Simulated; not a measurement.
Base system: CdTe in the zinc blende structure (space group F-43m, No. 216; a = 6.4892 Å).

Modification: every Cd is replaced by Be; the structure is relaxed again.

Levels (PAW): PBEsol (420 eV, spin-orbit coupling left out); HSE06 (420 eV, no spin-orbit coupling).

The geometry is relaxed with PBEsol.

- PBEsol lowest conduction level above the VBM at special points = X 1.84 eV; K 2.61 eV; U 2.61 eV; Γ 3.61 eV

**Question.** How does going to HSE06 change the lowest conduction level above the VBM at special points?

**Answer.** The lowest conduction level above the VBM at special points goes from X 1.84 eV; K 2.61 eV; U 2.61 eV; Γ 3.61 eV to X 2.62 eV; K 3.41 eV; U 3.41 eV; Γ 4.46 eV.

Single points use the geometry relaxed with PBEsol. HSE06 gaps are upper bounds (no full band path). The levels and masses belong to the bands next to the band gap. No phonon test of stability was made.
